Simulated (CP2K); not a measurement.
Worked example: self-consistent single point of a (001) slab of Bi (cut from a parent of space group no. 166; 6 atoms in the cell) in CP2K.

Computed with PBEsol, GPW, DZVP-MOLOPT-PBE-GTH basis, GTH-PBE potentials (POTENTIAL_UZH) (CP2K 2026.2).

```xyz
6
Lattice="4.4817 0.0000 0.0000 -2.2409 3.8813 0.0000 0.0000 0.0000 25.5038" Properties=species:S:1:pos:R:3 pbc="T T T"
Bi     2.2409     1.2938     8.0000
Bi     0.0000     0.0000     9.5971
Bi     0.0000     2.5875    11.9533
Bi     2.2409     1.2938    13.5505
Bi     0.0000     0.0000    15.9067
Bi     0.0000     2.5875    17.5038
```

Reference input (self-consistent single point, DFT PBE, GPW, DZVP-MOLOPT-PBE-GTH basis, GTH-PBE potentials (POTENTIAL_UZH)): CUTOFF = 400 Ry; REL_CUTOFF = 50 Ry; SMEAR/METHOD = FERMI_DIRAC; ELECTRONIC_TEMPERATURE = 1160.45 K; KPOINTS/SCHEME = MONKHORST-PACK 5 5 1; XC_FUNCTIONAL = PBE; Bi/BASIS_SET = DZVP-MOLOPT-PBE-GTH-q5; Bi/POTENTIAL = GTH-PBE-q5; METHOD = GPW; EPS_DEFAULT = 1e-10; NGRIDS = 5; SCF_GUESS = ATOMIC. This run's input differs from it in these lines:

```diff
@@ -42,3 +42,6 @@
     &XC
-      &XC_FUNCTIONAL PBE
+      &XC_FUNCTIONAL
+        &PBE
+          PARAMETRIZATION PBESOL
+        &END PBE
       &END XC_FUNCTIONAL
```

Output (repeated stretches shortened):

```
 SCF WAVEFUNCTION OPTIMIZATION

  Step     Update method      Time    Convergence         Total energy    Change
     1 NoMix/Diag. 0.30E+00      -     0.43725138       -33.0311805448 -3.30E+01
     2 Broy./Diag. 0.30E+00      -     0.01574989       -32.9298826376  1.01E-01
     3 Broy./Diag. 0.30E+00      -     0.01564047       -32.8229154530  1.07E-01
     4 Broy./Diag. 0.30E+00      -     0.00417336       -32.8226025391  3.13E-04
     5 Broy./Diag. 0.30E+00      -     0.00080880       -32.8216563505  9.46E-04
     6 Broy./Diag. 0.30E+00      -     0.00281779       -32.8225404677 -8.84E-04
   [... 7 lines left out ...]
    14 Broy./Diag. 0.30E+00      -     0.00001590       -32.8308946051 -2.57E-04
    15 Broy./Diag. 0.30E+00      -     0.00000338       -32.8309121608 -1.76E-05
    16 Broy./Diag. 0.30E+00      -     0.00000612       -32.8308919059  2.03E-05
    17 Broy./Diag. 0.30E+00      -     0.00000038       -32.8308834216  8.48E-06
  *** SCF run converged in    17 steps ***

  Overlap energy of the core charge distribution:               0.00000000182523
  Self energy of the core charge distribution:                -68.53958494944270
  Core Hamiltonian energy:                                     13.54692929884173
  Hartree energy:                                              30.13247969729522
  Exchange-correlation energy:                                 -7.96931256108740
  Electronic entropic energy:                                  -0.00139490958828
  Fermi energy:                                                -0.00535736711396

  Total energy:                                               -32.83088342162307
  Total energy (extrapolated to T->0):                        -32.83018596682894

                     Mulliken Population Analysis

   [... lines left out ...]

 STRESS| Analytical stress tensor [bar]
 STRESS|                        x                   y                   z
 STRESS|      x        1.01289395200E+04  -3.20847468395E-02   5.27382786718E-02
 STRESS|      y       -3.20847468395E-02   1.01288190708E+04  -7.59637743488E-02
 STRESS|      z        5.27382786718E-02  -7.59637743488E-02   1.03258343802E+04
 STRESS| 1/3 Trace                                             1.01945309903E+04
```

The run converged in 17 iterations. Against the reference run the largest force goes from 0.491 to 0.453 eV/Å.

The starting cell has typed, rounded lattice constants, without a prior relaxation at this level. The slab is cut from that crystal, and its faces are unrelaxed. Its lattice was rescaled in the plane by a random factor within 2.5 % of one. Values carry the incompleteness of an atom-centred basis. The potentials were made for another functional than the one used.
